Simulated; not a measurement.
**Input and output of a self-consistent single point for MnBe3 (P4mm, 4 atoms in the cell) (unnamed code)**

Computed with LDA (PW92), default PAW files made with PBE (plane waves; the unnamed code).

This input was run:

Unnamed-code input:
```yaml
crystal:
  lattice:
    - [3.23548100, 0.00000000, 0.00000000]
    - [0.00000000, 3.23548100, 0.00000000]
    - [0.00000000, 0.00000000, 3.23548100]
  atoms:
    - { symbol: Be, position: [0.01545400, 0.50000000, 0.50000000] }
    - { symbol: Be, position: [0.50000000, 0.00000000, 0.50000000] }
    - { symbol: Be, position: [0.50000000, 0.50000000, 0.00000000] }
    - { symbol: Mn, position: [0.00000000, 0.00000000, 0.00000000], spin: 4.0 }
basis:
  ecutwfc: 420.0
kpoints:
  mp_grid: { grid: [10, 10, 10] }
hamiltonian:
  xc: lda
  pseudopotentials: { kind: paw }
magnetization:
  spin_polarized: true
scf:
  occupations: { method: gaussian, width: 0.1 }
output:
  forces: true
  eigenvalues: true
  stress: true
```

The program printed (abridged):

```
WARN dft: RAYON_NUM_THREADS=1 ignored (pool sized by the plan → 1); use --threads N
Pseudopotentials: kind: paw
Pseudopotential: Be, paw, valence charge 2
Pseudopotential: Mn, paw, valence charge 15
Crystal: 4 atoms, lattice volume = 33.870 Å³
Basis set: ecut = 420 eV, 691 PW (Γ)
Bands: 17, of which v1, the nominal top of the filled ones, is band 11 counted from 1 (10 counted from 0)
Symmetry: 8 space group operations
Space group: P4mm (ITA 99), of the structure as read, at distance tolerance 3.2e-5 Å
Magnetic group: BNS 99.163 (UNI 823), of the structure as read, at distance tolerance 3.2e-5 Å
k-points: 126 of 1000 (time reversal used)
PAW frozen core: Be, regenerated for the run's functional, and the local potential with it
PAW frozen core: Mn, regenerated for the run's functional, and the local potential with it
Initial density: superposition of atomic densities (chi_scale 0.1, normalization cell)
Starting moments: Σ|m| = 4 μB on 1 of 4 sites
Initial wavefunctions: pseudopotential atomic-orbital guess
Eigensolver: davidson
Functional: x = slater, c = lda
SCF iter   1: F=—  HF=-4109.846547 eV  |F-HF|=—  |Δ(HF+E_count)|=         —  Δρ=2.67e-1 (↑2.67e-1 ↓1.24e-1)  dr2=7.49e0  dr2_m=1.16e1  M=0.638 μB ∫|m|=0.795 μB  β_m=0.30  ethr=3.10e-3  ⟨swp⟩=5.1  Hψ=19816  notcnv=0
Mixer restart at iter 1: flushing history
all-band conjugate gradients solve this SCF's bands
preconditioner: auto → none
SCF iter   2: F=—  HF=-4105.664295 eV  |F-HF|=—  |Δ(HF+E_count)|=    4.18e0  Δρ=9.98e-2 (↑9.98e-2 ↓9.25e-2)  dr2=1.75e-1  dr2_m=2.83e0  M=1.158 μB ∫|m|=1.435 μB  β_m=0.40  ethr=3.10e-3  ⟨swp⟩=2.8  Hψ=10464  notcnv=0  defer=354
SCF iter   3: F=—  HF=-4106.461200 eV  |F-HF|=—  |Δ(HF+E_count)|=   7.97e-1  Δρ=8.05e-2 (↑8.05e-2 ↓3.93e-2)  dr2=6.99e-1  dr2_m=1.09e0  M=1.007 μB ∫|m|=1.255 μB  β_m=0.42  ethr=8.34e-4  ⟨swp⟩=2.8  Hψ=10171  notcnv=0  defer=389
SCF iter   4: F=—  HF=-4106.432683 eV  |F-HF|=—  |Δ(HF+E_count)|=   2.85e-2  Δρ=1.82e-2 (↑2.93e-3 ↓1.82e-2)  dr2=1.15e-1  dr2_m=2.16e-2  M=1.022 μB ∫|m|=1.305 μB  β_m=0.63  ethr=8.34e-4  ⟨swp⟩=2.6  Hψ=7853  notcnv=0  defer=392
SCF iter   5: F=—  HF=-4106.612527 eV  |F-HF|=—  |Δ(HF+E_count)|=   1.80e-1  Δρ=8.48e-3 (↑4.37e-3 ↓8.48e-3)  dr2=5.65e-2  dr2_m=1.36e-3  M=0.919 μB ∫|m|=1.166 μB  β_m=0.82  ethr=5.47e-4  ⟨swp⟩=2.3  Hψ=7485  notcnv=0  defer=374
SCF iter   6: F=—  HF=-4106.630581 eV  |F-HF|=—  |Δ(HF+E_count)|=   1.81e-2  Δρ=2.81e-3 (↑2.07e-3 ↓2.81e-3)  dr2=3.38e-4  dr2_m=1.78e-3  M=0.860 μB ∫|m|=1.071 μB  β_m=0.70  ethr=2.69e-4  ⟨swp⟩=2.3  Hψ=7325  notcnv=0  defer=379
SCF iter   7: F=—  HF=-4106.629953 eV  |F-HF|=—  |Δ(HF+E_count)|=   6.28e-4  Δρ=2.18e-3 (↑2.18e-3 ↓2.83e-4)  dr2=1.34e-3  dr2_m=4.53e-4  M=0.844 μB ∫|m|=1.048 μB  β_m=0.85  ethr=1.61e-6  ⟨swp⟩=2.0  Hψ=7444  notcnv=0  defer=378
SCF iter   8: F=—  HF=-4106.630259 eV  |F-HF|=—  |Δ(HF+E_count)|=   3.07e-4  Δρ=8.44e-4 (↑8.44e-4 ↓8.74e-5)  dr2=2.42e-4  dr2_m=5.69e-5  M=0.847 μB ∫|m|=1.049 μB  β_m=0.81  ethr=1.61e-6  ⟨swp⟩=2.0  Hψ=5804  notcnv=0  defer=378
SCF iter   9: F=—  HF=-4106.630271 eV  |F-HF|=—  |Δ(HF+E_count)|=   1.14e-5  Δρ=2.18e-4 (↑2.18e-4 ↓7.13e-5)  dr2=1.01e-5  dr2_m=6.33e-6  M=0.847 μB ∫|m|=1.049 μB  β_m=0.86  ethr=1.15e-6  ⟨swp⟩=2.2  Hψ=5218  notcnv=0  defer=378
SCF iter  10: F=—  HF=-4106.630274 eV  |F-HF|=—  |Δ(HF+E_count)|=   3.33e-6  Δρ=4.27e-5 (↑4.27e-5 ↓4.01e-5)  dr2=2.40e-6  dr2_m=1.08e-8  M=0.847 μB ∫|m|=1.048 μB  β_m=0.93  ethr=4.82e-8  ⟨swp⟩=1.6  Hψ=4985  notcnv=0  defer=378
SCF iter  11: F=—  HF=-4106.630274 eV  |F-HF|=—  |Δ(HF+E_count)|=   4.79e-7  Δρ=1.44e-5 (↑1.44e-5 ↓5.88e-6)  dr2=1.53e-7  dr2_m=6.33e-9  M=0.847 μB ∫|m|=1.048 μB  β_m=0.83  ethr=1.14e-8  ⟨swp⟩=2.2  Hψ=5779  notcnv=0  defer=378
SCF iter  12: F=—  HF=-4106.630274 eV  |F-HF|=—  |Δ(HF+E_count)|=   2.81e-9  Δρ=8.96e-7 (↑8.96e-7 ↓4.92e-7)  dr2=6.06e-10  dr2_m=3.88e-11  M=0.847 μB ∫|m|=1.048 μB  β_m=0.81  ethr=7.26e-10  ⟨swp⟩=2.2  Hψ=5440  notcnv=0  defer=378
SCF iter  13: F=-4106.630274 eV  HF=-4106.630274 eV  |F-HF|=8.81e-10  |Δ(HF+E_count)|=  1.30e-10  Δρ=9.38e-7 (↑9.38e-7 ↓6.87e-7)  dr2=9.70e-10  dr2_m=6.93e-12  M=0.847 μB ∫|m|=1.048 μB  ethr=2.89e-12  ⟨swp⟩=5.9  Hψ=15907  notcnv=0
SCF 1 converged in 13 iterations: F = -4106.630274 eV  dr2 = 9.70e-10
SCF converged after 13 iterations
Magnetization: 0.8473 μB (10.9236 up, 10.0764 down)
Absolute magnetization: 1.0482 μB (∫|ρ↑−ρ↓|, with the PAW one-centre terms)
Spin contamination: 0.0210 ħ² per cell (⟨S²⟩ above its minimum at these occupations)
Per-site moments (μB) at R_I (Å): [(-0.021979837857366118, 0.9292601546676055), (-0.02197323160005427, 0.9292601546676055), (-0.021973231600054537, 0.9292601546676055), (0.8930702788275909, 0.9437301041438458)]
Free energy (F): -4106.630274 eV
Harris-Foulkes:  -4106.630274 eV  (|F-HF|=8.81e-10)
Internal energy: -4106.620184 eV  (E = F + TS)
E sigma→0 (E₀):  -4106.625229 eV
Entropy (-TS):   -0.010091 eV (-2.523 meV/atom)
Fermi energy:    11.374391 eV
--- Per-component energies (eV) ---
  E_band       = -242.691718
  E_kinetic    = 375.093145
  E_local      = -2433.389270  (includes V_loc(G=0)·N_el)
  E_nonlocal   = 257.819992
  E_hartree    = 1035.980210
  E_xc         = -174.681166
  E_vxc        = -211.588192  (∫ρ·V_xc dr)
  E_paw        = -1407.083742  (= ΣΔE_a)
  E_vpaw       = -302.589795  (= ΣTr[D̂ρ^β])
  E_aug_tail   = -0.000011  (compensation charges beyond the density's cutoff)
  E_ewald      = -1760.834155
  E_core_change = 0.474814  (= ΣΔE_core)
  E_smearing   = -0.010091  (= −TS)
  E_closure    = 0.000000  (closes the sum)
  Σ components = -4106.630274   (vs F -4106.630274, Δ=0.00e0)
--- Forces (eV/Å), atoms counted from 1 ---
  atom   1  Be    -0.37841032     0.00000000     0.00000000
  atom   2  Be     0.09100502     0.00000000     0.00000000
  atom   3  Be     0.09100502    -0.00000000     0.00000000
  atom   4  Mn     0.19640490    -0.00000000     0.00000000
  max |Σ_I F_I| component: 4.63e-6 eV/Å
--- Stress (GPa, compression-positive) ---
       -7.687888       0.000000       0.000000
        0.000000      -7.653276       0.000000
        0.000000       0.000000      -7.653276
  P = ⅓ Tr σ = -7.6648 GPa (-76.648 kbar)
  The stress holds the Pulay correction. Without it, at fixed plane waves, as pw.x and ABINIT print it: P = -7.7061 GPa
--- Band table (eV; the first three rows and the last of 252) ---
  k-point 0 ↑: bands = ["-67.1890", "-36.3255", "-36.3249", "-36.3249", "1.4390", "8.6820", "8.6849", "10.7718", "10.7718", "10.7862", "10.9228", "10.9229", "10.9229", "17.8603", "20.0948", "20.1093", "20.7843"]
  k-point 1 ↑: bands = ["-67.1888", "-36.3275", "-36.3253", "-36.3247", "1.5579", "8.4792", "8.6683", "10.2128", "10.2150", "10.7107", "10.7932", "11.5898", "11.5953", "18.2258", "20.0185", "20.2959", "20.6490"]
  k-point 2 ↑: bands = ["-67.1884", "-36.3344", "-36.3246", "-36.3240", "1.9110", "7.7348", "8.6309", "9.6973", "9.7003", "10.5692", "10.8155", "12.4355", "12.4407", "18.3272", "19.8040", "19.9800", "20.0647"]
  k-point 125 ↓: bands = ["-66.1908", "-35.3880", "-35.3877", "-35.3877", "7.3335", "8.4949", "8.4949", "8.5244", "8.8775", "8.9077", "8.9077", "12.2608", "12.2610", "16.1460", "16.9067", "16.9067", "16.9113"]
```

The run converged in 13 iterations.

The starting cell comes from a database of computed structures (which also holds hypothetical and non-ambient phases and stackings), without a prior relaxation at this level. Its lattice was rescaled by up to half a per cent. One atom was moved a little off its site on purpose. The moments shrank to a small part of their start, a low-spin state that need not be the lowest. With a pressure of about -8 GPa the cell is away from its equilibrium volume at this level. The unnamed code's pressure includes its estimate of the finite-basis (Pulay) stress.
